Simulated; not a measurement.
## A computed series for BaTiO3: response to strain

Start from BaTiO3 in the cubic perovskite structure (space group Pm-3m, No. 221).

```yaml
crystal:
  lattice:
    - [4.01946, 0.00000, 0.00000]
    - [0.00000, 4.01946, 0.00000]
    - [0.00000, 0.00000, 4.01946]
  atoms:
    - { symbol: Ba, position: [0.00000, 0.00000, 0.00000] }
    - { symbol: Ti, position: [0.50000, 0.50000, 0.50000] }
    - { symbol: O, position: [0.00000, 0.50000, 0.50000] }
    - { symbol: O, position: [0.50000, 0.50000, 0.00000] }
    - { symbol: O, position: [0.50000, 0.00000, 0.50000] }
```

Strains are applied to the cell and any free atomic positions relax.

All numbers come from PBE (PAW; 420 eV plane waves; no SOC), earlier PAW set.

Computed cases, in order: isotropic strain −3.00 %; isotropic strain −2.92 %; isotropic strain −0.60 %; the unstrained base.

Problem. Between which two neighbouring cases does the gap turn between direct and indirect?

Solution. Between isotropic strain −3.00 % (1.98 eV, direct at Γ) and isotropic strain −2.92 % (1.98 eV, indirect, R → Γ). The whole series: isotropic strain −3.00 %: 1.98 eV, direct at Γ; isotropic strain −2.92 %: 1.98 eV, indirect, R → Γ; isotropic strain −0.60 %: 1.83 eV, indirect, R → Γ; the unstrained base: 1.79 eV, indirect, R → Γ.

Stability against distortions was not tested. The final runs are not spin-polarised. Many cubic perovskites are stable only at high temperature; tilts and polar distortions were not tested. This is not the structure that BaTiO3 has at room temperature and ambient pressure.
